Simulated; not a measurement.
Model: wurtzite AlN(10-10), 3x2 cell, 3 double layers, lowest double layer fixed; cell 9.3 x 10.0 Å; about 6 Å thick over the host's atoms, 24 atoms held. Method: PBE-D3(BJ) (plane waves to 420 eV, PAW). Sampling: 1x1x1 k points. The slab states were run without spin polarisation. No spin-orbit coupling. Results hold for this slab, coverage and mesh. Electronic energies at 0 K: ends relaxed, saddle points by climbing-image NEB or a search from the band's top, no zero-point energy. The program's default check of the saddle order raised no doubt, which doesn't prove first order. The ends were relaxed from one prepared geometry each.

Step: the adsorbed fragment of H2Se loses a further H to the second nearest free site. It starts from the product of an earlier step (H2Se dissociates at its Se-H bond, Se on Al and H on N (to an N site 1.8 Å from the first)). Bonds to break: Se(a0)-H(a2). Bonds to form or keep: N(24)-H(a2).

Relaxed start, atoms near the reaction:

```
atom    x (Å)   y (Å)  z (Å)
------  -----  ------  -----
N(0)    0.006   1.860  7.218
Al(1)   0.001   0.106  6.987
Al(2)   1.553   2.468  6.454
N(3)    1.595   4.368  6.432
Al(4)   1.554  -0.013  4.498
N(5)    1.559   1.883  4.567
N(15)   1.570  -0.648  6.374
N(24)   3.131   1.902  7.193
Al(25)  3.120   0.158  6.937
Al(26)  4.688   2.465  6.384
N(27)   4.678   4.347  6.240
Al(28)  4.671  -0.025  4.482
N(29)   4.670   1.860  4.529
Al(30)  3.112   2.476  3.717
N(36)   3.120   6.808  7.224
Al(37)  3.217   4.899  7.231
Al(38)  4.721   7.409  6.374
N(39)   4.652  -0.653  6.348
N(48)   6.206   1.840  7.200
Al(49)  6.218   0.087  6.978
N(60)   6.204   6.843  7.221
Al(61)  6.125   5.033  7.220
Se(a0)  4.584   4.582  9.355
H(a1)   3.154   7.115  8.202
H(a2)   4.508   3.115  9.141
```

Is there a barrier, and what are it and the reaction energy?

Barrier 0.21 eV forward and 0.76 eV back, reaction energy -0.55 eV.

How long are the bonds that change, at the top of the path?


```json
[
 {"pair": "N(24)-H(a2)", "start (Å)": "2.68", "top (Å)": "1.57", "end (Å)": "1.03"},
 {"pair": "Se(a0)-H(a2)", "start (Å)": "1.49", "top (Å)": "1.70", "end (Å)": "2.79"}
]
```
